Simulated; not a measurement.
**AgCl: tensor shear ε_xy = +0.29 %**

The reference is AgCl in the rock salt structure (space group Fm-3m, No. 225; a = 5.611 Å). Axes: x, y, z lie along the cube axes.

It is then changed as follows: a pure shear with ε_xy = ε_yx = 0.0029, atoms relaxed at fixed cell.

All numbers come from PBE, spin-orbit coupling left out. k-mesh 10×10×10 (Γ-centred); smearing 0.05 eV (Fermi–Dirac).

- Volume per atom: 22.09 Å³ (base 22.09 Å³)
- Space group: Immm (No. 71) (base Fm-3m (No. 225))
- Shortest interatomic distance: 2.806 Å (base 2.806 Å)
- Energy relative to the base (free energy F): 0.0 meV/atom
- Pressure (mean of the normal stresses, compression positive): 0.00 GPa (base 0.00 GPa)
- Band gap: 0.92 eV (base 0.92 eV)
- Gap character: indirect, R → Γ
- Smallest direct gap: 2.88 eV (base 2.88 eV)
- Electron mass: 0.27 mₑ (at Γ) (base 0.27 mₑ (at Γ))
- Stress (xx, yy, zz, yz, xz, xy; compression positive): (0.00, 0.00, 0.00, 0.00, 0.00, -0.04) GPa

The cells carry an imposed strain or load. Effective masses come from finite differences of ±0.01 Å⁻¹. Whether these cells are dynamically stable was not tested. k-point labels follow each cell's own Brillouin zone.
